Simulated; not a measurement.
Defect: interstitial Cu in BeSe (F-43m), charge state +1. The step: Cu moves alone to another site; the atom moves 2.25 Å along (-0.25, -0.25, 0.25) of the unit cell; the moving atom starts with neighbours 4 Be at 2.34; 6 Se at 2.63 Å and ends with Be at 2.63, 4 Be at 2.64, Be at 2.65; 4 Se at 2.36 Å. DFT values are from the program (plane-wave PAW, 420 eV unless said) in a cell of 64 host sites, spin-restricted, static, with no finite-size correction. The charge state is imposed; whether it is stable for some Fermi level was not computed. Sites that were not tried may lie lower. For the PBE band: the check of the saddle point's order was inconclusive, and it lies on a symmetry element of the cell, where a band can be held.

```json
[
 {"Level": "CHGNet universal potential (has no charge state), its own band", "Forward barrier (eV)": "0.51", "Cost of the band or of the saddle's single point": "-"},
 {"Level": "PBE, the Γ point alone, band relaxed", "Forward barrier (eV)": "0.36", "Cost of the band or of the saddle's single point": "around 26 core-minutes (rough)"},
 {"Level": "PBE, a 2×2×2 k-point mesh shifted by half a step, same geometries", "Forward barrier (eV)": "0.36", "Cost of the band or of the saddle's single point": "about 5 core-minutes (a rough figure)"},
 {"Level": "r2SCAN at 500 eV, the Γ point alone, same geometries", "Forward barrier (eV)": "0.30", "Cost of the band or of the saddle's single point": "very roughly 2.2 core-minutes"},
 {"Level": "HSE06, Γ point alone, same geometries", "Forward barrier (eV)": "0.38", "Cost of the band or of the saddle's single point": "roughly 10 core-minutes"}
]
```

The program is a first-principles code.
